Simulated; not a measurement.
Related cells compared by their work function (top / bottom face where they differ).

Cell A: a slab of Ir (fcc, Fm-3m) cut along (111), 46 atoms, hexagonal cell of 8.21 Å (58.4 Å²), symmetry P3m1 within 0.02 Å, 10.5 Å thick under 16 Å of vacuum, in-plane vectors held at the crystal's; planes from bottom to top: Ir9 × 5 | F; added, foreign or displaced atoms, above the top plane: F bound to 3 Ir at 2.35 Å; spin state with PBE: run without spin, k-point mesh 5×5×1.
```
CELL_PARAMETERS angstrom
      8.21323     0.00000     0.00000
      4.10661     7.11286     0.00000
      0.00000     0.00000    26.24262
ATOMIC_POSITIONS crystal
  Ir 0.88912 0.22211 0.30652
  Ir 0.22211 0.22211 0.30652
  Ir 0.55563 0.22208 0.30661
  Ir 0.88884 0.55564 0.30675
  Ir 0.22208 0.55563 0.30661
  Ir 0.55563 0.55563 0.30661
  Ir 0.88884 0.88884 0.30675
  Ir 0.22211 0.88912 0.30652
  Ir 0.55564 0.88884 0.30675
  Ir 0.99990 0.99990 0.38995
  Ir 0.33353 0.99990 0.38995
  Ir 0.66651 0.00032 0.39020
  Ir 0.99990 0.33353 0.38995
  Ir 0.33332 0.33332 0.38985
  Ir 0.66668 0.33332 0.38985
  Ir 0.00032 0.66651 0.39020
  Ir 0.33332 0.66668 0.38985
  Ir 0.66651 0.66651 0.39020
  Ir 0.11111 0.11111 0.47486
  Ir 0.44373 0.11104 0.47500
  Ir 0.77857 0.11104 0.47500
  Ir 0.11104 0.44373 0.47500
  Ir 0.44444 0.44444 0.47468
  Ir 0.77857 0.44373 0.47500
  Ir 0.11104 0.77857 0.47500
  Ir 0.44373 0.77857 0.47500
  Ir 0.77778 0.77778 0.47486
  Ir 0.88604 0.22365 0.56095
  Ir 0.22365 0.22365 0.56095
  Ir 0.55527 0.22280 0.55944
  Ir 0.88865 0.55604 0.55960
  Ir 0.22280 0.55527 0.55944
  Ir 0.55527 0.55527 0.55944
  Ir 0.88865 0.88865 0.55960
  Ir 0.22365 0.88604 0.56095
  Ir 0.55604 0.88865 0.55960
  Ir 0.99963 0.99963 0.64324
  Ir 0.33408 0.99963 0.64324
  Ir 0.66791 0.99751 0.64295
  Ir 0.99963 0.33408 0.64324
  Ir 0.33005 0.33005 0.64315
  Ir 0.67323 0.33005 0.64315
  Ir 0.99751 0.66791 0.64295
  Ir 0.33005 0.67323 0.64315
  Ir 0.66791 0.66791 0.64295
  F  0.44444 0.44444 0.70750
```

Cell B: a slab of Ir (fcc, Fm-3m) cut along (111), 21 atoms, hexagonal cell of 5.48 Å (26.0 Å²), symmetry P3m1 within 0.02 Å, 10.5 Å thick under 16 Å of vacuum, in-plane vectors held at the crystal's; planes from bottom to top: Ir4 × 5 | F; added, foreign or displaced atoms, above the top plane: F bound to 3 Ir at 2.34 Å; spin state with PBE: run without spin, k-point mesh 10×10×1.
```
Ir20F
1.0
    5.47549     0.00000     0.00000
    2.73774     4.74191     0.00000
    0.00000     0.00000    26.24262
Ir F
20 1
Direct
  0.83333   0.33333   0.30626
  0.33329   0.33342   0.30605
  0.83342   0.83329   0.30605
  0.33329   0.83329   0.30605
  0.99986   0.00028   0.38964
  0.50000   0.00000   0.38919
  0.99986   0.49986   0.38964
  0.50028   0.49986   0.38964
  0.16658   0.16671   0.47458
  0.66671   0.16671   0.47458
  0.16667   0.66667   0.47438
  0.66671   0.66658   0.47458
  0.83333   0.33333   0.56351
  0.33326   0.33347   0.55866
  0.83347   0.83326   0.55866
  0.33326   0.83326   0.55866
  0.99843   0.00314   0.64309
  0.50000   0.00000   0.64184
  0.99843   0.49843   0.64309
  0.50314   0.49843   0.64309
  0.16667   0.66667   0.70807
```

Cell C: a slab of Ir (fcc, Fm-3m) cut along (111), 11 atoms, oblique cell of 5.48 × 2.74 Å (13.0 Å²), symmetry Pm within 0.02 Å, 10.8 Å thick under 15 Å of vacuum, in-plane vectors held at the crystal's; planes from bottom to top: Ir2 × 5 | F; added, foreign or displaced atoms, above the top plane: F bound to 1 Ir at 1.93 Å; spin state with PBE: run without spin, k-point mesh 10×19×1.
```
Ir10F
1.0
    5.47549     0.00000     0.00000
    1.36887     2.37095     0.00000
    0.00000     0.00000    26.24262
Ir F
10 1
Direct
  0.80253   0.69736   0.30472
  0.30238   0.69748   0.30463
  0.96899   0.03094   0.38811
  0.46855   0.03143   0.38809
  0.13461   0.36539   0.47344
  0.63481   0.36520   0.47245
  0.80383   0.69623   0.55894
  0.30111   0.69891   0.55793
  0.96973   0.03034   0.64278
  0.47005   0.02994   0.63993
  0.97674   0.02345   0.71621
```

Cell D: a slab of Ir (fcc, Fm-3m) cut along (111), 6 atoms, hexagonal cell of 2.74 Å (6.5 Å²), symmetry P3m1 within 0.02 Å, 10.5 Å thick under 16 Å of vacuum, in-plane vectors held at the crystal's; planes from bottom to top: Ir × 5 | F; added, foreign or displaced atoms, above the top plane: F bound to 3 Ir at 2.31 Å; spin state with PBE: run without spin, k-point mesh 19×19×1.
```yaml
crystal:
  lattice:
    - [2.73774, 0.00000, 0.00000]
    - [1.36887, 2.37095, 0.00000]
    - [0.00000, 0.00000, 26.24262]
  atoms:
    - { symbol: Ir, position: [0.66667, 0.66667, 0.30518] }
    - { symbol: Ir, position: [0.00000, 0.00000, 0.38860] }
    - { symbol: Ir, position: [0.33333, 0.33333, 0.47348] }
    - { symbol: Ir, position: [0.66667, 0.66667, 0.55971] }
    - { symbol: Ir, position: [0.00000, 0.00000, 0.64005] }
    - { symbol: F, position: [0.33333, 0.33333, 0.70418] }
```

Plane-wave PAW calculations with the program, its default PAW set, cutoff 420 eV, 500 eV for r2SCAN. The structures are at rest with PBE, within the held lattices; other levels are single points on them. Neutral cells; Fermi-Dirac smearing of at most 0.10 eV in the solids, energies taken to zero width. The lattices are those relaxed with PBE, so at other levels the solids can be strained, which adds to the spread. Larger cells are relaxed from a start prepared with the learned potential CHGNet, on a coarser mesh till forces fall under 0.03 eV/Å, which some starts already meet. No structure search was made; lower ones may exist. The runs are scalar-relativistic, without spin-orbit coupling. The d electrons get no Hubbard U. No correction for cell size. A dispersion term ran beside these levels; it doesn't touch the electrons. Vacuum level less Fermi level; the slabs are metallic.

### Question
What does PBE give for the work function (top / bottom face where they differ) of each cell (eV)?

### Answer
```tsv
system	PBE
A	5.75 / 5.52
B	6.05 / 5.52
C	7.55 / 5.51
D	8.02 / 5.51
```

With PBE the top face's value is lowest for A and highest for D.

### Question
And at the other levels?

### Answer
| system | r2SCAN |
|---|---|
| A | 5.82 / 5.56 |
| B | 6.18 / 5.56 |
| C | 7.83 / 5.55 |
| D | 8.41 / 5.56 |

With r2SCAN the top face's value is lowest for A and highest for D.
